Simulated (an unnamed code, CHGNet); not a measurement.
## How the equilibrium volume per atom of Hg (R-3m, No. 166, 1 atoms in the cell) moves with the method

No measured value is used here.

```
level (code)            value (Å³/atom)
----------------------  ---------------
CHGNet 0.3.0                      30.85
CHGNet-r²SCAN                     27.49
LDA (unnamed code)                 (withheld)
PBE (unnamed code)                      29.62
PBE+SOC (unnamed code)                  28.01
PBEsol (unnamed code)                   23.95
PBEsol+SOC (unnamed code)               23.23
PBE-D3(BJ) (unnamed code)               25.16
PBE-D4 (unnamed code)              (withheld)
PBEsol-D3(BJ) (unnamed code)            21.85
rVV10 (unnamed code)               (withheld)
r²SCAN (unnamed code)              (withheld)
```

What belongs in the gaps?


- LDA (unnamed code), value (Å³/atom): 22.69
- PBE-D4 (unnamed code), value (Å³/atom): 25.33
- rVV10 (unnamed code), value (Å³/atom): 28.98
- r²SCAN (unnamed code), value (Å³/atom): 26.95

Density-functional levels without +SOC have no spin–orbit coupling. Each level relaxed the shape of the rhombohedral cell too, and the shapes differ strongly, so the volumes don't compare one fixed structure: in the hexagonal setting, a and c are 3.63 and 6.63 Å in PBE-D3(BJ), 4.18 and 5.86 Å in PBE, and 4.93 and 4.40 Å in CHGNet 0.3.0. The last's cell also moved over 20 % in volume from its start. CHGNet 0.3.0, CHGNet-r²SCAN, LDA, PBE, PBE+SOC, PBEsol, PBEsol+SOC, PBE-D3(BJ), PBE-D4, PBEsol-D3(BJ), rVV10, r²SCAN: the relaxation could not lower the start's symmetry, so the cell can be a saddle point above a distorted one. Cutoffs differ between the levels. The unnamed code's density-functional and Hartree–Fock values are scalar-relativistic unless marked +SOC, with PAW data made under PBE.

Machine-learned potentials (CHGNet 0.3.0, CHGNet-r²SCAN) are trained on DFT data: a solid inside that data is no test of them.
